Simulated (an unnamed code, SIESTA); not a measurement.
An unnamed-code input for a self-consistent single point of SnS (F-43m, 2 atoms in the cell) (DFT, PBEsol with spin-orbit coupling, plane waves, PAW files made with PBE):

Unnamed-code input:
```yaml
crystal:
  lattice:
    - [0.000000, 3.265140, 3.265140]
    - [3.265140, 0.000000, 3.265140]
    - [3.265140, 3.265140, 0.000000]
  atoms:
    - { symbol: Sn, position: [0.000000, 0.000000, 0.000000] }
    - { symbol: S, position: [0.750000, 0.750000, 0.750000] }
basis:
  ecutwfc: 420.0
kpoints:
  mp_grid:
    grid: [5, 5, 5]
hamiltonian:
  xc: pbesol
  pseudopotentials:
    paw: { folder: ./paw }
    kind: paw_fr
magnetization:
  noncollinear: true
  spin_orbit: true
scf:
  occupations:
    method: gaussian
    width: 0.1
output:
  forces: true
  eigenvalues: true
  stress: true
```

### Question
Translate this input to SIESTA.

### Answer
This is the input that was run; spellings and numerical settings could be chosen otherwise.

```
# files in the folder: Sn.psml S.psml (PseudoDojo PBEsol fully relativistic)
SystemName  SnS
SystemLabel SnS

NumberOfAtoms                2
NumberOfSpecies              2
%block ChemicalSpeciesLabel
  1 50 Sn
  2 16 S
%endblock ChemicalSpeciesLabel
LatticeConstant              4.617605 Ang
%block LatticeVectors
     0.000000000    0.707106823    0.707106823
     0.707106823    0.000000000    0.707106823
     0.707106823    0.707106823    0.000000000
%endblock LatticeVectors
AtomicCoordinatesFormat      ScaledCartesian
%block AtomicCoordinatesAndAtomicSpecies
     0.000000000    0.000000000    0.000000000  1
     1.060660234    1.060660234    1.060660234  2
%endblock AtomicCoordinatesAndAtomicSpecies

XC.functional                GGA
XC.authors                   PBEsol
PAO.BasisSize                DZP
PAO.EnergyShift              0.005 Ry
MeshCutoff                   300 Ry
%block kgrid.MonkhorstPack
    5   0   0  0.0
    0   5   0  0.0
    0   0   5  0.0
%endblock kgrid.MonkhorstPack
OccupationFunction           MP
OccupationMPOrder            0
ElectronicTemperature        1160.45 K
Spin                         spin-orbit
%block DM.InitSpin
  1 0.00 0.00 0.00
  2 0.00 0.00 0.00
%endblock DM.InitSpin

MaxSCFIterations             150
SCF.Mixer.Method             Pulay
SCF.Mixer.Weight             0.2
SCF.Mixer.History            8
SCF.DM.Tolerance             1.0E-04
Diag.ParallelOverK           true
WriteForces                  true
Charge.Mulliken              end
```

Basis settings and potentials, where a program has them, do not carry over. This input uses DFT, GGA PBEsol with spin-orbit coupling, numerical atomic orbitals DZP, PseudoDojo PBEsol fully relativistic norm-conserving potentials (rewritten from UPF to PSML). Both were run: size of the net moment 0.00 μB/atom in the unnamed code and 0.00 in SIESTA.

On SIESTA: the starting cell comes from a database of computed structures (which also holds hypothetical and non-ambient phases and stackings), without a prior relaxation at this level. Values carry the incompleteness of an atom-centred basis.

On the unnamed code: the starting cell comes from a database of computed structures (which also holds hypothetical and non-ambient phases and stackings), without a prior relaxation at this level. A gap is left out here, as mesh or smearing make it unsure.
